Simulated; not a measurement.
**ZrSe2: thickness series**

The parent structure is ZrSe₂ in the CdI2 type structure (space group P-3m1, No. 164; layered, stacked along the Cartesian z axis).

```
ZrSe2
1.0
    3.78852     0.00000     0.00000
   -1.89426     3.28095     0.00000
    0.00000     0.00000     6.18210
Zr Se
1 2
Direct
  0.00000   0.00000   0.00000
  0.33333   0.66667   0.25371
  0.66667   0.33333   0.74629
```

Free-standing slabs (3 atom(s) a layer) normal to the stacking axis with 15 Å of vacuum; in-plane cell relaxed.

Levels (PAW): r2SCAN+rVV10 (500 eV, no SOC); HSE06 (420 eV, no spin-orbit coupling).

Band gaps by level, all at the geometries relaxed with r2SCAN+rVV10:

```csv
case,r2SCAN+rVV10,HSE06
base,0.59 eV,0.96 eV
1 layer,0.84 eV,1.20 eV
2 layers,0.76 eV,1.11 eV
3 layers,0.72 eV,1.07 eV
```

Single points use the geometry relaxed with r2SCAN+rVV10. The hybrid gap comes from the SCF mesh plus the semilocal run's edge points and a few special points and is an upper bound. Whether these cells are dynamically stable was not tested.
